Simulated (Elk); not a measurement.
Input and output of a self-consistent single point for Mo3Si (Pm-3n, 8 atoms in the cell) (Elk).

Method: Elk with PBE, spin-orbit coupling in second variation, all-electron FP-LAPW, Elk's shipped species files, APW+lo basis with extra local orbitals.

```yaml
crystal:
  lattice:
    - [4.93890, 0.00000, 0.00000]
    - [0.00000, 4.93890, 0.00000]
    - [0.00000, 0.00000, 4.93890]
  atoms:
    - { symbol: Si, position: [0.50000, 0.50000, 0.50000] }
    - { symbol: Si, position: [0.00000, 0.00000, 0.00000] }
    - { symbol: Mo, position: [0.25000, 0.00000, 0.50000] }
    - { symbol: Mo, position: [0.50000, 0.25000, 0.00000] }
    - { symbol: Mo, position: [0.50000, 0.75000, 0.00000] }
    - { symbol: Mo, position: [0.75000, 0.00000, 0.50000] }
    - { symbol: Mo, position: [0.00000, 0.50000, 0.75000] }
    - { symbol: Mo, position: [0.00000, 0.50000, 0.25000] }
```

Reference input (self-consistent single point, DFT, PBE, all-electron FP-LAPW, Elk's shipped species files, APW+lo basis with extra local orbitals): xctype = 20; rgkmax = 7.5; stype = 0; swidth = 0.00734986 Ha; ngridk = 5 5 5; gmaxvr = 14 1/bohr; nxlo = 2; lorbcnd = true; rmtscf = 0.84; lmaxi = 3. This run's input differs from it in these lines:

```diff
@@ -5,2 +5,5 @@
   20
+
+spinorb
+  .true.
 
@@ -23,2 +26,5 @@
   3
+
+nempty
+  10
```

Log, with long lists cut:

```
│ Self-consistent loop started │
│ Loop number : 1 │
 total energy                :     -24859.0798695
 total moment                :  -0.3749253139E-24 -0.3268934041E-20  0.8733377935E-22
│ Loop number : 2 │
 total energy                :     -24860.1828006
 total moment                :   0.6942265743E-25  0.1005884915E-21 -0.2161184970E-20
RMS change in Kohn-Sham potential (target) :   0.2214928545     (  0.1000000000E-05)
Absolute change in total energy (target)   :    1.102931056     (  0.1000000000E-03)
│ Loop number : 3 │
 total energy                :     -24860.9216498
   [... lines left out ...]
 total energy                :     -24878.2171549
 total moment                :  -0.3310881583E-23  0.1023710623E-20  0.3063311930E-20
RMS change in Kohn-Sham potential (target) :   0.5112648722E-07 (  0.1000000000E-05)
Absolute change in total energy (target)   :   0.1932264422E-03 (  0.1000000000E-03)
│ Loop number : 16 │
 total energy                :     -24878.2171466
 total moment                :  -0.8788619200E-22 -0.1400865845E-20  0.5199131868E-20
RMS change in Kohn-Sham potential (target) :   0.2682132680E-07 (  0.1000000000E-05)
Absolute change in total energy (target)   :   0.5668758240E-04 (  0.1000000000E-03)
Convergence targets achieved

│ Loop number : 17 │

Energies :
 Fermi                       :     0.523006918129
 xc effective B-field        :    -0.574069683219E-09
 external B-field            :      0.00000000000
 total energy                :     -24878.2171424
 (external B-field energy excluded from total)

Density of states at Fermi energy :    94.56330171
 (states/Hartree/unit cell)

Estimated indirect band gap :   0.5242222507E-02
 from k-point      7 to k-point      9
Estimated direct band gap   :   0.1336667316E-01
 at k-point      9

Charges :
 core                        :    188.0000000
 valence                     :    92.00000000
 interstitial                :    21.82324565
 muffin-tins (core leakage)
  species :    1 (Si)
   atom    1                 :    11.34066208     (  0.7839550544E-02)
   [... lines left out ...]
   atom    5                 :   0.6676739012E-21 -0.8801732834E-21  0.5602484877E-22
   atom    6                 :  -0.6676739012E-21  0.8801732834E-21  0.5602484877E-22
 total in muffin-tins        :   0.1120496975E-21  0.1447996914E-20 -0.1648896284E-20
 total moment                :   0.8697087442E-22  0.1440310443E-20 -0.1656038919E-20

│ Self-consistent loop stopped │
```

The run converged in 17 iterations. The count includes the last loop, which Elk runs after its targets are met. 

The starting cell has typed, rounded lattice constants, without a prior relaxation at this level. Its lattice was rescaled by a random factor within 2.5 % of one. Values depend on the basis (sphere radii, cutoffs, local orbitals), which need not be converged. The log's line on a gap gives a spacing of levels on this mesh, which the program prints for metals too.

Cost on one core of a shared machine: roughly 5 min.
